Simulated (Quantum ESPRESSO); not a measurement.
## Short convergence ladders for Ru (P-3m1, 2 atoms in the cell)

```yaml
crystal:
  lattice:
    - [1.35093, -2.33989, 0.00000]
    - [1.35093, 2.33989, 0.00000]
    - [0.00000, 0.00000, 4.26716]
  atoms:
    - { symbol: Ru, position: [0.33333, 0.66667, 0.26172] }
    - { symbol: Ru, position: [0.66667, 0.33333, 0.75000] }
```

Base method: PBE, SSSP 1.1.2 efficiency (PBE) pseudopotentials (plane waves; Quantum ESPRESSO 7.5).

Base settings: ecutwfc = 60 Ry; occupations = smearing; smearing = fermi-dirac; degauss = 0.0073499 Ry; potentials = {Ru: Ru_ONCV_PBE-1.0.oncvpsp.upf}; K_POINTS = automatic 10 10 6 0 0 0; conv_thr = 1e-11 Ry; mixing_beta = 0.5.

The count of work is k-points × plane waves × bands × iterations; it is no time. 

**The k-point mesh at a smearing width of 0.02 eV**

In this ladder: degauss = 0.00147 Ry.

Only quantities that move along the ladder and can be compared are tabulated.

```csv
K_POINTS,free energy less the last step's (meV/atom),pressure (GPa),largest difference of a force vector from the last step's (eV/Å),count of work / last
automatic 5 5 3 0 0 0,-6.13,6.25,0.111,0.013
automatic 7 7 4 0 0 0,30.10,7.59,0.133,0.030
automatic 10 10 6 0 0 0,8.06,7.28,0.068,0.077
automatic 15 15 9 0 0 0,-2.60,7.13,0.048,0.23
automatic 22 22 13 0 0 0,-2.24,7.10,0.022,0.59
automatic 27 27 15 0 0 0,0.00,7.16,0.000,1.0
```

Coarsest K_POINTS that holds the forces within 0.02 eV/Å: not settled: the last two steps still differ by 0.022 eV/Å, over half the tolerance, so the ladder does not show it.

State of the free energy at the end of the ladder: still drifting one way, by 2.6 meV/atom over the last two steps, so the last step is no safe reference.

Coarsest K_POINTS that holds the pressure within 0.5 GPa of the last step, with all finer ones: automatic 7 7 4 0 0 0, at 0.030 of the last step's count of work; the step before is off by 0.92 GPa.

**The width of Gaussian smearing**

In this ladder: smearing = gaussian; K_POINTS = automatic 16 16 10 0 0 0.

Narrow widths need finer meshes than wide ones, so the last steps can hold mesh noise.

Only quantities that move along the ladder and can be compared are tabulated; pressure and forces are left out, as mesh noise rules them at narrow widths.

```csv
degauss,free energy less the last step's (meV/atom),energy extrapolated to zero width less the last step's (meV/atom)
0.073499 Ry,-220.62,19.76
0.036749 Ry,-49.45,1.84
0.02205 Ry,-15.97,0.43
0.0073499 Ry,0.00,0.00
```

Widest degauss that holds the free energy within 5 meV/atom: not settled: the last two steps still differ by 16 meV/atom, over half the tolerance, so the ladder does not show it.

Widest degauss that holds the energy extrapolated to zero width within 2 meV/atom of the last step, with all finer ones: 0.036749 Ry; the step before is off by 20 meV/atom.

The extrapolation to zero width removes most of the smearing's effect on the energy.

On the base run: the starting cell has typed, rounded lattice constants, without a prior relaxation at this level. Its lattice was rescaled by up to half a per cent. One atom was moved a little off its site on purpose. Spin polarisation is off. In the base run, with a pressure of about 8 GPa the cell is away from its equilibrium volume at this level.

Left out of this page: 2 runs of the series outside the window shown, repeating another row's setting, or not comparable.
